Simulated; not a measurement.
## Y on the Zr site + Y on the Zr site + O vacancy (Y_Zr+Y_Zr+V_O) (monoclinic ZrO2 host)

These are PBE, PAW (plane waves to 420 eV) values and carry that method's errors. Cell and caveats: 96-site cell; 2×2×2 shifted k-points; start: the Zr site; Zr 3.45 Å away; O(1,3-fold) 2.06 Å away; energies good to tenths of an eV; relaxed from one start, so a lower configuration may exist; flagged in the runs: a host whose relaxation on this sampling wasn't shown to rest.

Neighbours after relaxation, in Å: of the emptied site: Y 2.24, Y 2.33, Zr 2.38, O 2.47, O 2.51; of the Y atom: O 2.17, O 2.20, O 2.22, O 2.25, O 2.26, O 2.28; of the Y atom: O 2.16, O 2.19, O 2.20, O 2.24, O 2.30, O 2.31.

```json
[
 {"charge": "0", "moment (μB)": "not spin-polarised", "point group": "C1", "largest move off a lattice site (Å)": "0.30"}
]
```

Point groups are those of the whole cell at tolerances of 0.03 and 0.1 Å ("near" where only the looser one holds); none is given for unsettled states.

Flagged in the runs: a host whose relaxation on this sampling wasn't shown to rest.

All states together cost roughly 40 core-minutes.
